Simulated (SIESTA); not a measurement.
SIESTA run on W₂C (P-3m1, 3 atoms in the cell): self-consistent single point.

Method: LDA PW92, numerical atomic orbitals TZP, PseudoDojo LDA standard norm-conserving potentials (rewritten from UPF to PSML) in SIESTA.

```
CELL_PARAMETERS angstrom
      3.10167     0.00000     0.00000
     -1.55084     2.68613     0.00000
      0.00000     0.00000     4.72662
ATOMIC_POSITIONS crystal
  W  0.33333 0.66667 0.74633
  W  0.66667 0.33333 0.25367
  C  0.00000 0.00000 0.00000
```

Reference input (self-consistent single point, DFT, GGA PBE, numerical atomic orbitals TZP, PseudoDojo PBE standard norm-conserving potentials (rewritten from UPF to PSML)): XC.functional = GGA; XC.authors = PBE; potentials = PseudoDojo PBE standard; PAO.BasisSize = TZP; PAO.EnergyShift = 0.01 Ry; MeshCutoff = 300 Ry; kgrid.MonkhorstPack = 10 10 6; OccupationFunction = MP; OccupationMPOrder = 0; ElectronicTemperature = 0.1 eV; MaxSCFIterations = 150; SCF.Mixer.Method = Pulay. This run's input differs from it in these lines:

```diff
@@ -1,2 +1,2 @@
-# files in the folder: W.psml C.psml (PseudoDojo PBE standard)
+# files in the folder: W.psml C.psml (PseudoDojo LDA standard)
 SystemName  W2C
@@ -23,4 +23,4 @@
 
-XC.functional                GGA
-XC.authors                   PBE
+XC.functional                LDA
+XC.authors                   PW92
 PAO.BasisSize                TZP
```

The program printed (abridged):

```
        iscf     Eharris(eV)        E_KS(eV)     FreeEng(eV)     dDmax    Ef(eV) dHmax(eV)
   scf:    1    -4267.842270    -4287.224812    -4287.235994  1.417102 -1.865721  9.651646
   scf:    2    -4296.333526    -4293.685866    -4293.698653  0.219630 -2.408839  3.214762
   scf:    3    -4294.528198    -4294.149394    -4294.162584  0.063896 -2.654145  1.746293
   scf:    4    -4294.382226    -4294.301162    -4294.313229  0.047950 -2.933114  0.197723
   scf:    5    -4294.310366    -4294.306928    -4294.319109  0.017732 -2.981001  0.015430
   scf:    6    -4294.306917    -4294.306952    -4294.319110  0.002069 -2.987562  0.018504
   scf:    7    -4294.306967    -4294.306973    -4294.319143  0.001127 -2.984864  0.002955
   scf:    8    -4294.306973    -4294.306973    -4294.319143  0.000122 -2.985278  0.002206
   scf:    9    -4294.306975    -4294.306974    -4294.319144  0.000115 -2.985696  0.000061
   scf:   10    -4294.306974    -4294.306974    -4294.319144  0.000002 -2.985704  0.000042
SCF Convergence by DM+H criterion
max |DM_out - DM_in|         :     0.0000022226
max |H_out - H_in|      (eV) :     0.0000416645
SCF cycle converged after 10 iterations

Using DM_out to compute the final energy and forces

siesta: E_KS(eV) =            -4294.3070

siesta: E_KS - E_eggbox =     -4294.3070

siesta: Atomic forces (eV/Ang):
     1    0.000008   -0.000004    0.315693
     2   -0.000008    0.000004   -0.315694
     3   -0.000000   -0.000000    0.000001
   Tot    0.000000   -0.000000   -0.000000
   Max    0.315694
   Res    0.148819    sqrt( Sum f_i^2 / 3N )
   Max    0.315694    constrained

Stress tensor Voigt[x,y,z,yz,xz,xy] (kbar):      252.21      252.21      246.92       -0.00        0.00        0.00
(Free)E + p*V (eV/cell)    -4300.4748
Target enthalpy (eV/cell)    -4294.3191

   [... lines left out ...]
siesta: FreeEng =     -4294.319144
   [... lines left out ...]
siesta:     0.157417    0.000000    0.000000
siesta:     0.000000    0.157417   -0.000000
siesta:     0.000000   -0.000000    0.154114

siesta: Cell volume =         39.379732 Ang**3

siesta: Pressure (static):
siesta:                Solid            Molecule  Units
siesta:          -0.00170250         -0.00177027  Ry/Bohr**3
siesta:          -0.15631623         -0.16253864  eV/Ang**3
siesta:        -250.44621576       -260.41560517  kBar
```

The run converged in 10 iterations. Against the reference run the pressure goes from -11.46 to -25.04 GPa and the largest force goes from 0.007 to 0.316 eV/Å.

The starting cell comes from a database of computed structures (which also holds hypothetical and non-ambient phases and stackings), without a prior relaxation at this level. Its lattice was rescaled by a random factor within 2.5 % of one. Spin polarisation is off. Values carry the incompleteness of an atom-centred basis. With a pressure of about -25 GPa the cell is away from its equilibrium volume at this level.

Cost on one core of a shared machine: roughly 70 s.
